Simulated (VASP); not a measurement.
# Mg2Si: energy against strain

Mg2Si (antifluorite, Fm-3m, 21.052 Å³/atom and stress up to 0.08 GPa in the relaxed cell, cube axes along x, y and z) under a strain ε along a cube axis (axis z), the other axes held. PBEsol in VASP (plane waves, PAW), 480 eV, 8×8×8 Γ-centred mesh, Gaussian smearing 0.05 eV; ions are relaxed, or left where forces stay under 0.02 eV/Å, within the symmetry of each cell.

Here s stands for strain and y for E less E0.

| strain (%) | E less E0 (meV/atom) |
|---|---|
| -1.50 | 1.97 |
| -1.00 | 0.91 |
| -0.50 | 0.26 |
| 0.00 | 0.00 |
| 0.50 | 0.14 |
| 1.00 | 0.66 |
| 1.50 | 1.57 |
| 3.00 | ? |

Fit y of the 7 rows that show it with a parabola. Least squares gives y = 0.001 - 0.1300·s + 0.7857·s². Residuals (row less fit): 0.006, -0.007, -0.002, -0.001, 0.008, 0.003, -0.004; standard error 0.007 (degrees of freedom: 4). Twice the quadratic coefficient over the volume, 2 × 0.7857 meV × 10⁴ × 0.1602 / 21.052 Å³, is the elastic constant C11 = 119.6 ± 0.4 GPa (± standard error of the fit, which holds the terms cut off).

Q: What does the fit predict for y at s = 3.00, and how far is the calculated value from it?

A: y = 0.001 - 0.1300 × 3.0 + 0.7857 × 3.0² = 6.682 meV/atom. The calculation gives 6.48 meV/atom, 0.202 meV/atom below the prediction (3.1 % of the range of y in the table). The row lies outside the fitted rows, so this is an extrapolation. From the scatter of the fitted rows alone, a prediction at this place has a standard error of 0.025 meV/atom, so the miss is 8.1 times that.

A polynomial of degree 3 through the 12 other runs of the series gives 6.49 there, so most of the miss is curvature that the fit leaves out. This level leaves no gap over 0.05 eV at strain -1.50, -1.00 %. Rows are the converged runs of the series near zero and its far end, less any whose ions stayed unrelaxed beside relaxed ones; series whose fitted rows scatter by over a few per cent of the range, as at a crossing or softening among them, aren't shown in this form. Most that stay on the fit to the last digits aren't either.
